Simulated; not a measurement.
Base system: TiN in the rock salt structure (space group Fm-3m, No. 225; a = 4.248 Å; relaxed with 0.1 eV smearing). Axes: x, y, z lie along the cube axes.

The values are results of PBE/PAW, without spin-orbit coupling, not measurements.

A first run, uniaxial strain ε_zz = +1.11 %, gives secant values C11 ≈ 540 GPa and C12 ≈ 120 GPa from its stress. A second run applies uniaxial stress, 8 GPa compression along x.

Q: What does linear elasticity predict for Young's modulus in the second run, and what does the run give?

A: Linear elasticity: (C11 − C12)(C11 + 2 C12)/(C11 + C12) = 500 GPa. The run gives 580 GPa; any difference comes from nonlinear terms at these strains and numerical noise.

Beyond what the load breaks, stability against distortions was not tested. All final runs are without spin polarisation.
